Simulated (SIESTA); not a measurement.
## Converging the cutoff of the real-space grid: CdSe (P3m1, 4 atoms in the cell)

```
CELL_PARAMETERS angstrom
      2.14355    -3.71274     0.00000
      2.14355     3.71274     0.00000
      0.00000     0.00000     6.98897
ATOMIC_POSITIONS crystal
  Cd 0.66667 0.33333 0.50715
  Cd 0.33333 0.66667 0.00000
  Se 0.66667 0.33333 0.87600
  Se 0.33333 0.66667 0.37600
```

Level of theory: SIESTA with GGA PBEsol, numerical atomic orbitals DZP, PseudoDojo PBEsol standard norm-conserving potentials (rewritten from UPF to PSML).

Base settings: XC.functional = GGA; XC.authors = PBEsol; potentials = PseudoDojo PBEsol standard; PAO.BasisSize = DZP; PAO.EnergyShift = 0.005 Ry; MeshCutoff = 350 Ry; kgrid.MonkhorstPack = 3 3 2; OccupationFunction = FD; ElectronicTemperature = 580.23 K; MaxSCFIterations = 150.

The second cell is the first with its lattice scaled by 0.98.

The mesh stays at the base's, so the ladder's end is converged at best in this setting alone.

Only quantities that move along the ladder and can be compared are tabulated; the gap is left out on so coarse a mesh.

Core times come from one kind of shared machine, to one figure; runs under 30 s give none.

The starting cell has typed, rounded lattice constants, without a prior relaxation at this level. Its lattice was rescaled by up to half a per cent. One atom was moved a little off its site on purpose. Values carry the incompleteness of an atom-centred basis.

| MeshCutoff | free energy less the last step's (meV/atom) | energy of the compressed cell less the first (meV/atom) | pressure (GPa) | largest difference of a force vector from the last step's (eV/Å) | core time / last (rough) |
|---|---|---|---|---|---|
| 122 Ry (130 Ry used) | -59.56 | 40.48 | 1.99 | 0.078 | – |
| 158 Ry (165 Ry used) | -49.84 | 39.25 | 1.83 | 0.011 | – |
| 175 Ry (180 Ry used) | -44.93 | 38.39 | 1.79 | 0.014 | – |
| 193 Ry (204 Ry used) | -34.09 | 37.40 | 1.69 | 0.014 | – |
| 210 Ry (232 Ry used) | -19.61 | 22.91 | 1.60 | 0.004 | – |
| 245 Ry (260 Ry used) | -17.46 | 36.16 | 1.56 | 0.001 | – |
| 280 Ry (293 Ry used) | -10.95 | 35.43 | 1.49 | 0.002 | – |
| 315 Ry (321 Ry used) | -9.77 | 35.16 | 1.47 | 0.005 | – |
| 350 Ry (362 Ry used) | -4.32 | 34.64 | 1.42 | 0.005 | 0.4 |
| 420 Ry (458 Ry used) | -3.67 | 34.65 | 1.42 | 0.001 | – |
| 473 Ry (501 Ry used) | -2.78 | 33.76 | 1.41 | 0.005 | 0.3 |
| 525 Ry (566 Ry used) | -1.72 | 34.34 | 1.40 | 0.003 | – |
| 612 Ry (660 Ry used) | -0.81 | 34.34 | 1.40 | 0.002 | 0.5 |
| 700 Ry (722 Ry used) | -0.67 | 34.33 | 1.40 | 0.002 | 0.7 |
| 840 Ry (927 Ry used) | 0.00 | 33.92 | 1.39 | 0.000 | 1 |

State of the free energy at the end of the ladder: still drifting one way, by 0.81 meV/atom over the last two steps, so the last step is no safe reference.

Coarsest MeshCutoff that holds the forces within 0.01 eV/Å of the last step, with all finer ones: 210 Ry (232 Ry used); the step before is off by 0.014 eV/Å.

Coarsest MeshCutoff that holds the pressure within 0.5 GPa of the last step, with all finer ones: 158 Ry (165 Ry used); the step before is off by 0.60 GPa.

The energy difference between the two cells stays within 1 meV/atom of the last step's from 350 Ry on, the total only from 612 Ry on: much of the error is common to both cells and cancels.

Left out of this page: 1 run of the series unsound by tests on forces, stress, charge or solver warnings; 1 run of the series outside the window shown, repeating another row's setting, or not comparable.
